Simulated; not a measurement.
## Mg2Si: carrier doping

Take Mg2Si (space group Fm-3m, No. 225; a = 6.364 Å) as the base.

Carriers are added at fixed cell with a uniform background; the Fermi–Dirac width is that of 300 K.

Levels (PAW, earlier PAW set): PBE (420 eV, no spin-orbit coupling); r2SCAN (500 eV, scalar-relativistic without spin-orbit coupling).

The base cell above is that of PBE; each level relaxes its own structures.

| case | shift of the gap caused by the change, PBE | shift of the gap caused by the change, r2SCAN |
|---|---|---|
| electrons 1.5×10^21 cm⁻³ | -0.02 eV | -0.02 eV |
| electrons 2.0×10^21 cm⁻³ | -0.03 eV | (withheld) |
| electrons 7.0×10^21 cm⁻³ | -0.08 eV | (withheld) |
| holes 1.5×10^21 cm⁻³ | +0.06 eV | +0.05 eV |
| holes 2.0×10^21 cm⁻³ | +0.08 eV | (withheld) |
| holes 7.0×10^21 cm⁻³ | +0.26 eV | +0.25 eV |

**Question.** Complete the table.

**Answer.** 
- electrons 2.0×10^21 cm⁻³, shift of the gap caused by the change, r2SCAN: -0.02 eV
- electrons 7.0×10^21 cm⁻³, shift of the gap caused by the change, r2SCAN: -0.08 eV
- holes 2.0×10^21 cm⁻³, shift of the gap caused by the change, r2SCAN: +0.07 eV

The two levels differ by at most about 0.02 eV. Near ties aside, they put the cases in the same order.

Carriers are added with a uniform compensating background; total energy and stress of such cells depend on the potential's zero and are not compared; many-body gap narrowing is missing at this level. No phonon test of stability was made. The zero or small gap of Mg2Si can change with the level of theory.
